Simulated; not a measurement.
## SiC: x(Pt) = 0.5, 4 atoms, P3m1

The reference is SiC in the wurtzite structure (space group P6_3mc, No. 186; a = 3.076 Å, c = 5.048 Å).

The other end (x = 1) is PtC in the wurtzite structure (space group P6_3mc, No. 186; a hypothetical phase, not in the database extracts checked): 12.72 Å³/atom, gap zero; this end may not be an ambient phase.

The change: Pt replaces 50.0 % of the Si, ordered in a cell of 4 atoms (starting symmetry P3m1) and fully relaxed.

Computed with DFT with PBEsol, PAW potentials and a 420 eV plane-wave cutoff, no spin-orbit coupling, earlier PAW set. k-mesh 18×18×8 (Γ-centred); smearing 0.05 eV (Fermi–Dirac), for the changed cell.

```csv
quantity,base,changed,shift
density,3.22 g/cm³,9.02 g/cm³,+5.80 g/cm³
shortest interatomic distance,188.3 pm,184.4 pm,-3.9 pm
band gap,2.13 eV,zero,–
mixing energy (to 0.01 eV only: unlike meshes or grids) (against an end that may be hypothetical),–,+0.10 eV/atom,–
deviation of the volume from the linear (Vegard-type) interpolation,–,-1.3 %,–
```

Each cell is one ordered arrangement of few atoms, which overstates ordering effects compared with a random alloy. Stability against distortions was not tested. The final runs are not spin-polarised.
